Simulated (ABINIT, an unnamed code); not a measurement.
An unnamed-code input for a self-consistent single point of La2Mg (C2/c, 6 atoms in the cell) (DFT, LDA (PW92), plane waves, PAW files made with PBE):

Unnamed-code input:
```yaml
crystal:
  lattice:
    - [5.33914900, -3.12699900, 0.00000000]
    - [5.33914900, 3.12699900, 0.00000000]
    - [-3.52624900, 0.00000000, 5.65430600]
  atoms:
    - { symbol: La, position: [0.75838000, 0.58178000, 0.74598000] }
    - { symbol: La, position: [0.24162000, 0.41822000, 0.25402000] }
    - { symbol: La, position: [0.41822000, 0.24162000, 0.75402000] }
    - { symbol: La, position: [0.58178000, 0.75838000, 0.24598000] }
    - { symbol: Mg, position: [0.92238000, 0.07762000, 0.25000000] }
    - { symbol: Mg, position: [0.07762000, 0.92238000, 0.75000000] }
basis:
  ecutwfc: 420.0
kpoints:
  mp_grid: { grid: [4, 4, 3] }
hamiltonian:
  xc: lda
  pseudopotentials: { paw: { folder: ./paw }, kind: paw }
scf:
  occupations: { method: gaussian, width: 0.2 }
output:
  forces: true
  eigenvalues: true
  stress: true
```

Question: Write the same calculation as an input for ABINIT.

Answer: This is the input that was run; spellings and numerical settings could be chosen otherwise.

```
# La2Mg, JTH v2.0 LDA PAW
pp_dirpath "./"
pseudos "La.LDA_PW-JTH.xml, Mg.LDA_PW-JTH.xml"
acell 6.1874578617 6.1874578617 6.6637533231 Angstrom
rprim
         0.8628986442   -0.5053770175    0.0000000000
         0.8628986442    0.5053770175    0.0000000000
        -0.5291685975   -0.0000000000    0.8485167031
natom 6
ntypat 2
znucl 57 12
typat 1 1 1 1 2 2
xred
         0.7583800000    0.5817800000    0.7459800000
         0.2416200000    0.4182200000    0.2540200000
         0.4182200000    0.2416200000    0.7540200000
         0.5817800000    0.7583800000    0.2459800000
         0.9223800000    0.0776200000    0.2500000000
         0.0776200000    0.9223800000    0.7500000000
ecut 26 Ha
pawecutdg 52 Ha
pawxcdev 0
occopt 7
tsmear 0.00734986
nband 41
kptopt 1
ngkpt 4 4 3
nshiftk 1
shiftk 0 0 0
nstep 60
tolvrs 1.0e-10
prtwf 0
prtden 0
enunit 1
```

Basis, cutoffs, solver keys and any potentials are the target program's own. This input uses DFT, LDA (PW92), plane waves, PAW (JTH v2.0 LDA PAW). LDA parametrisations can differ slightly between programs.

The starting cell comes from a database of computed structures (which also holds hypothetical and non-ambient phases and stackings), without a prior relaxation at this level. Its lattice was rescaled by a random factor within 2.5 % of one.
